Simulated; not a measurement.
We consider ZnSnN₂ (model structure, from the alpha NaFeO2 type, R-3m, No. 166), described by PBE0 form with 10 % exact exchange (PAW).

Numerical settings: plane-wave cutoff 460 eV, 10×10×10 k mesh, Fermi–Dirac smearing 0.01 eV, scalar-relativistic PAW data made under PBE.

Cell (relaxed with PBE-D3(BJ)):

```cif
data_N2SnZn
_chemical_formula_sum 'Sn1 Zn1 N2'
_space_group_name_H-M_alt 'P 1'
_space_group_IT_number 1
_cell_length_a 5.47149
_cell_length_b 5.47149
_cell_length_c 5.47149
_cell_angle_alpha 33.733
_cell_angle_beta 33.733
_cell_angle_gamma 33.733
loop_
_space_group_symop_operation_xyz
  'x, y, z'
loop_
_atom_site_label
_atom_site_type_symbol
_atom_site_fract_x
_atom_site_fract_y
_atom_site_fract_z
_atom_site_occupancy
Sn1 Sn 0.00000 0.00000 0.00000 1
Zn1 Zn 0.50000 0.50000 0.50000 1
N1 N 0.25285 0.25285 0.25285 1
N2 N 0.74715 0.74715 0.74715 1
```

Q: Give the computed band gap, smallest direct gap on the k points sampled and Γ–Γ gap.

A: 
band gap: 1.35 eV
smallest direct gap on the k points sampled: 1.50 eV
Γ–Γ gap: 1.53 eV

Note: the cell keeps the symmetry of its start, so it can be a saddle point; cell and atoms aren't relaxed at this level (largest force 0.19 eV/Å, pressure 1.5 GPa).

Spin–orbit coupling is not included.

Computing time: roughly 18 core-minutes.

A model structure was made by putting elements into a prototype or built by hand; it is no filed structure, need not be a known phase, and can be a saddle point held by its symmetry.
